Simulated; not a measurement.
Consider GaAs in the wurtzite structure (space group P6_3mc, No. 186; a = 3.9877 Å, c = 6.5760 Å; a cell from a computed database, its experimental status unchecked).

Perturbation: the cell is scaled by 1.0380 in all directions, atoms relaxed at fixed cell.

Levels (PAW): PBEsol (420 eV, no spin-orbit coupling); r2SCAN (500 eV, spin-orbit coupling left out).

The geometry is relaxed with PBEsol.

PBEsol band gap: zero
PBEsol pressure: -5.9 GPa

### Question
How does going to r2SCAN change the band gap and pressure?

### Answer
The band gap goes from zero to 0.15 eV; the pressure stays essentially unchanged (-5.9 GPa against -6.0 GPa).

Single points use the geometry relaxed with PBEsol. Their cutoffs differ, which shifts pressures a little. A case with no gap was solved on a k-mesh chosen for an insulator, which is coarse for it. The cells carry an imposed strain or load. Whether these cells are dynamically stable was not tested. The final runs are not spin-polarised. This is not the structure that GaAs has at room temperature and ambient pressure. The zero or small gap of GaAs under isotropic strain +3.80 % can change with the level of theory.
